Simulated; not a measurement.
We look at the surface energy of the Pt(111) slab, the mean of its two faces. Reaction: 9 Pt (fcc) → cell A.

Cell A: a slab of Pt (fcc, Fm-3m) cut along (111), 9 atoms, hexagonal cell of 2.81 Å (6.8 Å²), symmetry P-3m1, 18.3 Å thick under 16 Å of vacuum, in-plane vectors held at the crystal's; planes from bottom to top: Pt × 9; all atoms within 0.5 Å of the crystal's sites, so no reconstruction; spin state with PBE: run without spin, k-point mesh 19×19×1.
```xyz
9
Lattice="2.8086 0.0000 0.0000 1.4043 2.4323 0.0000 0.0000 0.0000 34.3459" Properties=species:S:1:pos:R:3 pbc="T T T"
Pt     1.4043     0.8108     8.0044
Pt     2.8086     1.6216    10.3133
Pt     0.0000     0.0000    12.5935
Pt     1.4043     0.8108    14.8793
Pt     2.8086     1.6216    17.1729
Pt     0.0000     0.0000    19.4666
Pt     1.4043     0.8108    21.7524
Pt     2.8086     1.6216    24.0326
Pt     0.0000     0.0000    26.3415
```

Reference: Pt (fcc, Fm-3m), 32 atoms in the cell, a perfect crystal on lattice vectors that match the other cells', k-point mesh 5×5×5 on the run's own vectors.

All numbers come from an electronic-structure code, plane waves with PAW, the program's default PAW set, cutoff 420 eV, 500 eV for r2SCAN. The structures are at rest with PBE, within the held lattices; other levels are single points on them. Neutral cells; Fermi-Dirac smearing of at most 0.10 eV in the solids, energies taken to zero width. The lattices are those relaxed with PBE, so at other levels the solids can be strained, which adds to the spread. A dispersion term (D3(BJ), or D4 for r2SCAN) was computed beside these levels and is taken off wherever the name lacks it. Static lattices, no vibrational contributions. No structure search was made; lower ones may exist. The runs are scalar-relativistic, without spin-orbit coupling. Values are for these cell sizes.

Problem. What is the computed value (r2SCAN)?

Solution. 1.74 J/m², for 9 Pt (fcc) → cell A.

Problem. List the value at the remaining levels and say how far they part.

Solution. 
```
Functional  value (J/m²)  less r2SCAN
----------  ------------  -----------
PBE+D3(BJ)          2.40         0.66
r2SCAN+D4           2.04         0.30
```

The levels span 0.66 J/m², from r2SCAN (1.74) to PBE+D3(BJ) (2.40).
